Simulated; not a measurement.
## Variants of one calculation on Be2C (Fm-3m, 3 atoms in the cell)

```
CELL_PARAMETERS angstrom
      0.00000     2.17977     2.17977
      2.17977     0.00000     2.17977
      2.17977     2.17977     0.00000
ATOMIC_POSITIONS crystal
  Be 0.75000 0.75000 0.75000
  Be 0.25000 0.25000 0.25000
  C  0.00000 0.00000 0.00000
```

Base run A: HSE06, default PAW files made with PBE, self-consistent single point.

Its settings: basis.ecutwfc = 420 eV; kpoints.mp_grid.grid = 11 11 11; hamiltonian.xc = hse06; hamiltonian.pseudopotentials = {kind: paw} (the program's default PAW files); scf.occupations.method = fixed.

The starting cell comes from a database of computed structures (which also holds hypothetical and non-ambient phases and stackings), without a prior relaxation at this level. Its lattice was rescaled by a random factor within 2.5 % of one. In the base run, with a pressure of about -7 GPa the cell is away from its equilibrium volume at this level. The program's pressure includes its estimate of the finite-basis (Pulay) stress. Another mesh or the band path of this cell gives a smaller gap, so this value is not converged in the mesh.

ΔF is the free energy per atom less that of run A. A dash stands where there is no value to compare (another energy zero or no entropy term, no result, no spin, no clean gap, or a mesh too coarse for one). Absolute energies have different zeros for different potentials, functionals, Hubbard and dispersion terms and are not compared across them.

```
run                                     change  ΔF (meV/atom)  pressure (GPa)  gap on the mesh (eV)  k-points
---  -----------------------------------------  -------------  --------------  --------------------  --------
A                                         base           0.00           -7.39                 1.995        56
B            hamiltonian.xc: hse06 → pbe [PBE]              –           -4.17                 1.256        56
C          hamiltonian.xc: hse06 → pbe0 [PBE0]              –           -7.43                 2.677        56
D    kpoints.mp_grid.grid: 11 11 11 → 10 10 10           0.01           -7.39                 1.893        47
E    kpoints.mp_grid.grid: 11 11 11 → 12 12 12           0.00           -7.39                 1.893        72
```

Run C against A: The pressure hardly changes (-7.39 to -7.43 GPa) and the gap on the mesh goes from 1.995 to 2.677 eV.

Run E against A: The free energy is nearly the same (within 1 meV/atom), the pressure stays at -7.39 GPa and the gap on the mesh goes from 1.995 to 1.893 eV.

Run D against A: The free energy stays essentially unchanged (within 1 meV/atom), the pressure stays at -7.39 GPa and the gap on the mesh goes from 1.995 to 1.893 eV.

Left out of this page: 2 runs of the series stopped by limits of time or memory.

Keys are those of the program.
